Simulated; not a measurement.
A structure of (CdS)3/(CdSe)15 zinc blende (001) superlattice on CdSe (CdS and CdSe held in this type, which need not be the stable form) off equilibrium:

```
CELL_PARAMETERS angstrom
      4.38166     0.00000     0.00000
      0.00000     4.38166     0.00000
      0.00000     0.00000    55.06651
ATOMIC_POSITIONS crystal
  Cd 0.00000 0.00000 0.00000
  S  0.50000 0.00000 0.02605
  Cd 0.50000 0.50000 0.05209
  S  0.00000 0.50000 0.07814
  Cd 0.00000 0.00000 0.10418
  S  0.50000 0.00000 0.13023
  Cd 0.50000 0.50000 0.15627
  Se 0.00000 0.50000 0.18440
  Cd 0.00000 0.00000 0.21252
  Se 0.50000 0.00000 0.24065
  Cd 0.50000 0.50000 0.26877
  Se 0.00000 0.50000 0.29689
  Cd 0.00000 0.00000 0.32502
  Se 0.50000 0.00000 0.35314
  Cd 0.50000 0.50000 0.38127
  Se 0.00000 0.50000 0.40939
  Cd 0.00000 0.00000 0.43752
  Se 0.50000 0.00000 0.46564
  Cd 0.50000 0.50000 0.49376
  Se 0.00000 0.50000 0.52189
  Cd 0.00000 0.00000 0.55001
  Se 0.50000 0.00000 0.57814
  Cd 0.50000 0.50000 0.60626
  Se 0.00000 0.50000 0.63438
  Cd 0.00000 0.00000 0.66251
  Se 0.50000 0.00000 0.69063
  Cd 0.50000 0.50000 0.71876
  Se 0.00000 0.50000 0.74688
  Cd 0.00000 0.00000 0.77501
  Se 0.50000 0.00000 0.80313
  Cd 0.50000 0.50000 0.83125
  Se 0.00000 0.50000 0.85938
  Cd 0.00000 0.00000 0.88750
  Se 0.50000 0.00000 0.91563
  Cd 0.50000 0.50000 0.94375
  Se 0.00000 0.50000 0.97188
```

All values below come from PBE (plane waves to 420 eV, PAW). Spin–orbit coupling is left out. Its k-point mesh 6×6×1, Fermi–Dirac width 0.01 eV.

**Question.** What forces act on the atoms (eV/Å, in the order given), and what is the pressure?

**Answer.** 
| atom | Fx | Fy | Fz |
|---|---|---|---|
| Cd1 | 0.000 | 0.000 | 0.131 |
| S2 | 0.000 | 0.000 | 0.031 |
| Cd3 | 0.000 | 0.000 | 0.012 |
| S4 | 0.000 | 0.000 | 0.000 |
| Cd5 | 0.000 | 0.000 | -0.012 |
| S6 | 0.000 | 0.000 | -0.031 |
| Cd7 | 0.000 | 0.000 | -0.131 |
| Se8 | 0.000 | 0.000 | -0.023 |
| Cd9 | 0.000 | 0.000 | -0.012 |
| Se10 | 0.000 | 0.000 | 0.000 |
| Cd11 | 0.000 | 0.000 | 0.000 |
| Se12 | 0.000 | 0.000 | 0.000 |
| Cd13 | 0.000 | 0.000 | 0.000 |
| Se14 | 0.000 | 0.000 | 0.000 |
| Cd15 | 0.000 | 0.000 | 0.000 |
| Se16 | 0.000 | 0.000 | 0.000 |
| Cd17 | 0.000 | 0.000 | 0.000 |
| Se18 | 0.000 | 0.000 | 0.000 |
| Cd19 | 0.000 | 0.000 | 0.000 |
| Se20 | 0.000 | 0.000 | 0.000 |
| Cd21 | 0.000 | 0.000 | 0.000 |
| Se22 | 0.000 | 0.000 | 0.000 |
| Cd23 | 0.000 | 0.000 | 0.000 |
| Se24 | 0.000 | 0.000 | 0.000 |
| Cd25 | 0.000 | 0.000 | 0.000 |
| Se26 | 0.000 | 0.000 | 0.000 |
| Cd27 | 0.000 | 0.000 | 0.000 |
| Se28 | 0.000 | 0.000 | 0.000 |
| Cd29 | 0.000 | 0.000 | 0.000 |
| Se30 | 0.000 | 0.000 | 0.000 |
| Cd31 | 0.000 | 0.000 | 0.000 |
| Se32 | 0.000 | 0.000 | 0.000 |
| Cd33 | 0.000 | 0.000 | 0.000 |
| Se34 | 0.000 | 0.000 | 0.000 |
| Cd35 | 0.000 | 0.000 | 0.012 |
| Se36 | 0.000 | 0.000 | 0.023 |

Pressure: -0.43 GPa.
